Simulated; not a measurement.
GaAs (F-43m), the program with PBEsol with spin-orbit coupling, rigid bands: Condition of this run: hydrostatic pressure 2 GPa (the target of the relaxation). band gap 0.52 eV, N_c = 1.86e17 cm⁻³ and N_v = 1.16e19 cm⁻³ at 300 K, conductivity masses of 0.0419 mₑ (electrons) and 0.391 mₑ (holes). Take k_BT = 0.02585 eV.

### Question
Find the intrinsic carrier density and the intrinsic Fermi level.

### Answer
n_i = √(N_c N_v) exp(−E_g/2k_BT) = 1.47e18 × exp(−10.06) = 6.3e13 cm⁻³. The level lies (k_BT/2) ln(N_v/N_c) = 53 meV from mid-gap (positive towards the conduction band). Each 0.1 eV added to the gap lowers n_i by a factor of 6.9.

### Question
What thermal injection velocity √(2k_BT/πm) limits a ballistic channel?

### Answer
2.63e7 cm/s for electrons and 8.60e6 cm/s for holes, a ratio of √(m_h/m_e) = 3.05, for dilute carriers.

Rigid bands with the computed gap, and one parabolic band per carrier for the velocities; masses take one relaxation time for all states. PBEsol puts the gap of GaAs far too low, so this n_i is orders of magnitude above that of the real material, and the computed electron mass is too light as well.
